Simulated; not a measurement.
**(Si)3/(Ge)3 zinc blende (001) superlattice on Ge**

A (001) superlattice of 3 double layers of Si and 3 of Ge (both in the zinc blende type), in-plane lattice that of Ge; the cell holds Si6Ge6.

Computed with PBE (plane waves to 420 eV, PAW). Spin–orbit coupling is left out; PBE gaps are too small against experiment. Its k-point mesh 8×8×2, Fermi–Dirac width 0.01 eV.

```
Quantity                                                                              Result
---------------------------------------------------------------------  ---------------------
period                                                                               16.46 Å
in-plane lattice vector                                                              4.078 Å
strain of bulk Si held on this lattice, in plane and along the normal  +5.42 %, then -4.19 %
PBE gap of the superlattice over the mesh and listed points off it             under 0.05 eV
```

```xyz
12
Lattice="4.0777 0.0000 0.0000 0.0000 4.0777 0.0000 0.0000 0.0000 16.4608" Properties=species:S:1:pos:R:3 pbc="T T T"
Si     0.0000     0.0000     0.0072
Si     2.0388     0.0000     1.3112
Si     2.0388     2.0388     2.6212
Si     0.0000     2.0388     3.9309
Si     0.0000     0.0000     5.2408
Si     2.0388     0.0000     6.5449
Ge     2.0388     2.0388     7.9133
Ge     0.0000     2.0388     9.3535
Ge     0.0000     0.0000    10.7884
Ge     2.0388     0.0000    12.2245
Ge     2.0388     2.0388    13.6593
Ge     0.0000     2.0388    15.0995
```
